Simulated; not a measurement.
Antifluorite Li₂Te was calculated with PBEsol+SOC (plane waves, PAW).

Run with plane-wave cutoff 520 eV, 10×10×10 k mesh, Fermi–Dirac smearing 0.01 eV, PAW data made under PBE.

Results at a series of volumes:

```
V (Å³/atom)  E − E_lowest (meV/atom)
-----------  -----------------------
20.973                          7.54
21.419                          3.24
21.865                          0.79
22.312                          0.00
22.758                          0.73
23.204                          2.83
23.650                          6.17
```

Problem. What bulk modulus B0 and pressure derivative B′ does a third-order Birch–Murnaghan fit give?

Solution. V0 = 22.313 Å³/atom, B0 = 27.1 GPa, B′ = 3.9 (fit to the energies at full precision).

Measured, for comparison: equilibrium volume per atom 23.06 Å³/atom (temperature not stated, no zero-point or thermal correction; as tabulated in Syrotyuk et al. (2015), arXiv:1510.06546). Computed less measured: equilibrium volume per atom -3.3 %.
